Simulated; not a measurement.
# Ag on the 1x1 (100) surface of rock-salt TiC (cut with top plane C + Ti), one in a 2x2 cell, started at the site 'top C'

Host crystal: rock-salt TiC, a metal or without a clear band gap (PBE).

Calculation: PBE (plane waves to 420 eV, PAW).

Model: 33-atom slab, 6.6 Å thick at the start under the adsorbate (thin: gaps and levels are the slab's own), 5x5x1 mesh, Fermi-Dirac 0.1 eV, dipole correction, 16 atoms held, the rest relaxed; symmetry of the start imposed; no spin, no spin-orbit, no U, no dispersion correction. At the end it is bonded to C + 4 Ti. In PBE it is, or lies within 0.03 eV of, the lowest of the starts that converged.

- adsorption energy against an atom of fcc Ag = 1.16 eV
- work function of the top face = 3.25 eV
- change of the work function = -1.20 eV
- change of the step from the bottom to the top vacuum level, against the clean slab = -1.16 eV
- energy released by relaxation = 0.083 eV
- height of the binding atom over the mean of the host atoms within 0.3 Å of the top one = 2.202 Å
- nearest host atoms of the binding atom = C at 2.12 Å, Ti at 3.15 Å, Ti at 3.15 Å
- largest move of a host atom = 0.02 Å
- cost = around 5 core-minutes (rough)

A negative adsorption energy means that the adsorbate is more stable on the surface than in its reference.
